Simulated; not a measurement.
Structures of equal composition on the (100) surface of rock-salt TaC: Ti on all Ta sites of the second plane; Ti on all Ta sites of the top plane. The slabs share one bottom face, and each structure is named by its start. These are constructed structures in small cells; real faces may alloy, dewet or reconstruct in larger ones, and not all known structures of the face are among them. Slabs of six atomic planes (12 atoms), Fermi-Dirac smearing of 0.1 eV. Bottom of the slabs: a bare face, its two planes held. Relaxed from the named starts with such symmetry as they have, on meshes of like density; energies extrapolated to zero smearing; no spin-orbit coupling, no U. Spin-polarised runs, if any, are marked in brackets, and their order is one that fits the cell; the others ran without spin.

Host crystal: rock-salt TaC, a metal or without a clear band gap (PBE).

Method: PBE (plane waves to 420 eV, PAW).

Question: Rank these by energy per 1x1 cell (lowest first), as PBE gives it.

Answer: Ti on all Ta sites of the second plane (0.000 eV), Ti on all Ta sites of the top plane (0.476 eV)
